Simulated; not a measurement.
## ZnO: response to strain

The parent structure is ZnO in the wurtzite structure (space group P6_3mc, No. 186; a = 3.279 Å, c = 5.294 Å). Axes: x lies along a and z along c of the hexagonal cell.

Strains are applied to the cell and any free atomic positions relax.

Computed with PBE (PAW, no spin-orbit coupling).

Notes on the quantities. energy relative to the base: free energy F.

```tsv
case	band gap	energy relative to the base	volume per atom
base	0.74 eV	0 meV/atom	12.33 Å³
tensor shear ε_xz = +0.33 %	0.74 eV	+0.1 meV/atom	12.33 Å³
tensor shear ε_xz = +1.00 %	0.74 eV	+0.6 meV/atom	12.33 Å³
tensor shear ε_xz = +1.67 %	0.73 eV	+1.6 meV/atom	12.32 Å³
tensor shear ε_xz = +2.00 %	0.72 eV	+2.3 meV/atom	12.32 Å³
tensor shear ε_xz = +0.67 %	0.74 eV	+0.3 meV/atom	12.33 Å³
tensor shear ε_xz = +1.33 %	0.73 eV	+1.0 meV/atom	12.32 Å³
```

No phonon test of stability was made.
